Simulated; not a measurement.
Amorphous Ga₁₂N₁₂Te₃₆, 60 atoms at 5.79 g/cm³, one PBE-relaxed geometry, zone centre. Methods: PBE-D3(BJ), scalar-relativistic without spin-orbit coupling, PAW (unnamed code default set, large-core Te); HSE06-D3(BJ), scalar-relativistic without spin-orbit coupling, PAW (unnamed code default set, large-core Te). Plane waves to 420 eV (r2SCAN 500 eV); exact exchange is cut at the cell's faces. The usual formal charges (Ga³⁺, N³⁻, Te²⁻) don't balance, as there is far more Te than Ga can reduce to telluride, so the level spacing at the Fermi energy parts defect or band states and needn't be the band gap. So small a spacing is near the smearing width and the bands' dispersion over the mesh, so it is a value of this cell and mesh. The higher rungs were started with moments on some atoms, which died out.

A CHGNet melt-quench gave the starting glass, which DFT then relaxed. N atoms were pushed apart under 1.9 Å during the dynamics, to hinder bonds among them. The hot cell started wider than the set density and was brought back towards it in steps. It is the lowest in DFT energy of 3 quenches. It is a model cell: composition and starting density were chosen by hand, and all elements were melted together. The geometry includes D3(BJ) dispersion. Its density started from a set value of 5.63 and ended at 5.79 g/cm³. The quench (nominally 120 K/ps over its main leg) was far faster than any real one, so the model tends to hold more defects than a real film. A cell of this size samples the disorder only roughly. Volume and shape were free in the relaxation. On a 2×2×2 Γ-centred mesh force components of up to 0.15 eV/Å stay, since the relaxation ran on one k-point at (1/4, 1/4, 1/4). The cell holds free molecules (1 N2).

The relaxation ran on one k-point at (1/4, 1/4, 1/4). At PBE the level spacing at the Fermi energy is 0.17 eV on a 2×2×2 Γ-centred mesh, and the spacing at the zone centre alone 0.33 eV.

### Question
What zone-centre spacing does HSE06 give, roughly?

### Answer
0.66 eV (+0.32 eV against PBE).

The highest filled and the lowest empty state spread over these numbers of atoms (participation numbers): PBE: 29.0 and 22.2; HSE06: 25.4 and 17.5.
